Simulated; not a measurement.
A geometry from early in the relaxation of SiH3 on the 1x1 (10-10) surface of wurtzite AlN (cut with top plane Al + N), one in a 2x1 cell, started at the site 'top N'.

Host crystal: wurtzite AlN, with a band gap (PBE, scalar-relativistic without spin-orbit coupling).

```
CELL_PARAMETERS angstrom
      6.26051     0.00000     0.00000
      0.00000     5.01816     0.00000
      0.00000     0.00000    28.50000
ATOMIC_POSITIONS crystal
  Al 0.25000 0.02241 0.35083
  Al 0.75000 0.02241 0.35083
  N  0.25000 0.37314 0.34316
  N  0.75000 0.37314 0.34316
  Al 0.00000 0.48987 0.37024
  Al 0.50000 0.48987 0.37024
  N  0.00000 0.87145 0.37292
  N  0.50000 0.87145 0.37292
  Al 0.00000 0.99850 0.43815
  Al 0.50000 0.99850 0.43815
  N  0.00000 0.37756 0.43675
  N  0.50000 0.37756 0.43675
  Al 0.25000 0.49439 0.46754
  Al 0.75000 0.49439 0.46754
  N  0.25000 0.87668 0.46832
  N  0.75000 0.87668 0.46832
  Al 0.25000 0.99439 0.53246
  Al 0.75000 0.99439 0.53246
  N  0.25000 0.37668 0.53168
  N  0.75000 0.37668 0.53168
  Al 0.00000 0.49850 0.56185
  Al 0.50000 0.49850 0.56185
  N  0.00000 0.87756 0.56325
  N  0.50000 0.87756 0.56325
  Al 0.00000 0.98987 0.62976
  Al 0.50000 0.98987 0.62976
  N  0.00000 0.37145 0.62708
  N  0.50000 0.37145 0.62708
  Al 0.25000 0.52241 0.64917
  Al 0.75000 0.52241 0.64917
  N  0.25000 0.87314 0.65684
  N  0.75000 0.87314 0.65684
  Si 0.25000 0.87314 0.72140
  H  0.47362 0.87314 0.73894
  H  0.13819 0.11475 0.73894
  H  0.13819 0.63153 0.73894
```

Model: 36-atom slab, 8.9 Å thick at the start under the adsorbate (thin: gaps and levels are the slab's own), 3x4x1 mesh, Fermi-Dirac 0.01 eV, dipole correction, one frame; no symmetry held; spin-polarised, no spin-orbit, no U, no dispersion correction.

Question: Which of the free atoms feel forces over three tenths of the largest in PBE run with an electronic-structure code, and what are they? Held atoms (counted from 1): 1, 2, 3, 4, 5, 6, 7, 8, 9, 10, 11, 12, 13, 14, 15, 16.

Answer: 

```csv
atom,Fx (eV/Å),Fy,Fz
Al29,0.33,-3.03,1.24
Al25,-1.47,0.94,-1.02
Al26,1.45,1.00,-0.96
N31,-0.16,1.18,1.40
N28,0.08,0.09,-1.01
```
